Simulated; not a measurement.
```
CELL_PARAMETERS angstrom
      4.24647     0.00000     0.00000
     -2.12323     3.67755     0.00000
      0.00000     0.00000    27.98000
ATOMIC_POSITIONS crystal
  I  0.66667 0.33333 0.31554
  Cd 0.00000 0.00000 0.37756
  I  0.33333 0.66667 0.43940
  I  0.66667 0.33333 0.56059
  Cd 0.33333 0.66667 0.62245
  I  0.00000 0.00000 0.68445
```

Levels used, each named beside its values: PBE+D3(BJ) (plane waves to 420 eV, PAW); PBE+D3(BJ) with spin-orbit coupling (plane waves to 420 eV, PAW); HSE06 (plane waves to 420 eV, PAW). Geometries and values that name no level are of the first. Values not marked SOC have no spin–orbit coupling; PBE gaps are too small against experiment. Its k-point mesh 9×9×1, Fermi–Dirac width 0.01 eV. HSE06 ran on meshes of its own (6×6×1); its edges and gaps are taken over the mesh and over extra points off it, mostly where PBE has its edges. A dipole correction is on.

Problem. Name the layers and their stacking, and give its binding and gap.

Solution. 2 layers of CdI2, started at antiparallel, shifted by (1/3,2/3) (CdI2 octahedral (1T); facing atoms over hollows or bridges).
* **step of the vacuum level across the stack (top less bottom)**: 0.00 eV
* **interaction energy of the frozen layers**: -13.5 meV/Å²
* **interaction energy without the D3 term at this geometry**: +2.1 meV/Å²
* **PBE gap over the mesh and listed points off it**: 2.33 eV, indirect (lowest direct gap 2.51 eV)
* **valence and conduction edges under the vacuum level of the lower face**: 6.26 and 3.93 eV
* **HSE06 gap at the same geometry**: 3.28 eV
* **PBE+SOC gap at the same geometry**: 2.02 eV
